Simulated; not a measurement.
Cells marked so need not be the phases stable at ambient conditions, and some may be hypothetical.

Planes are indexed in the conventional cells (hexagonal axes for R32), though atoms are counted in the primitive ones. No gap correction and no spin-orbit coupling; mid-gap values are interpolated between computed energies.

A. ScF3 (R32, not sure to be the ambient phase, 4 atoms a cell, 16.5 Å³ an atom), along the normal of (111)
B. AuBr (I4_1/amd, not sure to be the ambient phase, 8 atoms a cell, 28.0 Å³ an atom), along the normal of (001)
C. RbLaTa2O7 (P4/mmm, not sure to be the ambient phase, 11 atoms a cell, 15.7 Å³ an atom, -4 GPa at this level), along the normal of (111)
D. BaTe₂ (I4/mcm, not sure to be the ambient phase, 6 atoms a cell, 40.0 Å³ an atom), along the normal of (110)

Task: Put the candidates in order of mid-gap decay constant of the slowest evanescent state, highest first, for r2SCAN.

Result: A (0.53 1/Å), C (0.29 1/Å), B (0.15 1/Å), D (0.11 1/Å)
